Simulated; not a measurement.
Adsorption energy and surface dipole of Cl on the 1x1 (110) surface of bcc Ta, one in a 2x2 cell, started at the site 'hollow Ta-Ta-Ta', worked from the runs' numbers; total energies count from the potentials' own zero.

These are PBE (plane waves to 420 eV, PAW) values and carry that method's errors.

Set-up: 17 atoms, 6.8 Å thick at the start under the adsorbate (thin: gaps and levels are the slab's own); mesh 5x5x1; 0.1 eV smearing; dipole correction on; 8 atoms held, the rest relaxed; held to the start's symmetry, so lower structures may exist; no spin, no spin-orbit, no U, no dispersion correction. At the end it is bonded to 3 Ta. In PBE it is, or lies within 0.03 eV of, the lowest of the starts that converged.

| quantity | value |
|---|---|
| slab with the adsorbate | -159989.537 eV |
| clean slab, same cell and mesh | -158906.894 eV |
| reference, ½ Cl2(g) | -1079.444 eV |
| area of the cell | 31.16 Å² |
| change of the step from the bottom to the top vacuum level | -0.424 eV |

Q: What is the adsorption energy against this reference?

A: E(slab + adsorbate) − E(slab) − E(reference) = -3.20 eV, so in this state the adsorbate is more stable than in the reference, at a coverage of 3.21 a nm².

Q: What dipole does adsorption add to the slab along the outward normal (Helmholtz relation, ε₀ = 0.005526 e/(V·Å))?

A: p = −ε₀·A·ΔV = 0.073 e·Å = 0.35 D; its positive end points to the vacuum, which lowers the vacuum level.
